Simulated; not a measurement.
**CdSe: response to strain**

Consider CdSe in the zinc blende structure (space group F-43m, No. 216; a = 6.0075 Å). Axes: x, y, z lie along the cube axes.

Strains are applied to the cell and any free atomic positions relax; under biaxial strain the out-of-plane vector relaxes too.

The values are results of plane-wave PAW DFT at the LDA level (unnamed code 420 eV), spin-orbit coupling left out, not measurements.

Candidates:
(a) biaxial strain +1.50 %, plane normal [001], relaxed out of plane
(b) biaxial strain +1.00 %, plane normal [001], relaxed out of plane
(c) biaxial strain −0.50 %, plane normal [001], relaxed out of plane
(d) biaxial strain −1.50 %, plane normal [001], relaxed out of plane
(e) biaxial strain −2.50 %, plane normal [001], relaxed out of plane

Order them by out-of-plane strain, highest first.

(e) biaxial strain −2.50 %, plane normal [001], relaxed out of plane (+3.59 %), (d) biaxial strain −1.50 %, plane normal [001], relaxed out of plane (+2.18 %), (c) biaxial strain −0.50 %, plane normal [001], relaxed out of plane (+0.74 %), (b) biaxial strain +1.00 %, plane normal [001], relaxed out of plane (-1.48 %), (a) biaxial strain +1.50 %, plane normal [001], relaxed out of plane (-2.24 %)

Stability against distortions was not tested.
